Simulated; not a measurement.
The reference is a 9-atom supercell of PbI2 in the CdI2 type structure (space group P-3m1, No. 164; a = 4.559 Å, c = 6.973 Å) at its relaxed geometry.

(Cell as relaxed with PBE-D3(BJ).)

Levels (PAW, earlier PAW set): PBE-D3(BJ) (420 eV, no spin-orbit coupling); PBEsol-D3(BJ) (420 eV, no spin-orbit coupling).

Each level relaxes its own structure.

It is then changed as follows: a neutral Li interstitial (started 3.08 Å from the nearest host atom), atoms relaxed at fixed cell, starting from a slightly rattled geometry.

| quantity | PBE-D3(BJ) | PBEsol-D3(BJ) |
|---|---|---|
| final site of the added atom | 6 I at 2.97 Å (octahedral) | [?] |
| pressure | 0.8 GPa | [?] |
| largest displacement of a host atom from its site in the perfect cell | 0.24 Å | [?] |

What does PBEsol-D3(BJ) give?


- final site of the added atom, PBEsol-D3(BJ): 6 I at 2.91 Å (octahedral)
- pressure, PBEsol-D3(BJ): 1.1 GPa
- largest displacement of a host atom from its site in the perfect cell, PBEsol-D3(BJ): 0.16 Å

Both levels put Li on an octahedral site among six I, with slightly shorter Li–I distances in PBEsol-D3(BJ); PBE-D3(BJ)'s pressure lies 0.36 GPa below PBEsol-D3(BJ)'s; PBE-D3(BJ)'s largest displacement of a host atom from its site in the perfect cell lies 0.087 Å above PBEsol-D3(BJ)'s. Neither level is exact; PBEsol-D3(BJ) is the comparison here, not a measurement.

In so small a cell the defect repeats every few ångströms: this is an ordered compound, not a dilute defect. The mesh was chosen for an insulator and is coarse for the gapless case. Starting moments died away, wholly or in part, for Li interstitial (started 3.08 Å from the nearest host atom) and Li interstitial (started 2.96 Å from the nearest host atom); another magnetic solution may exist.
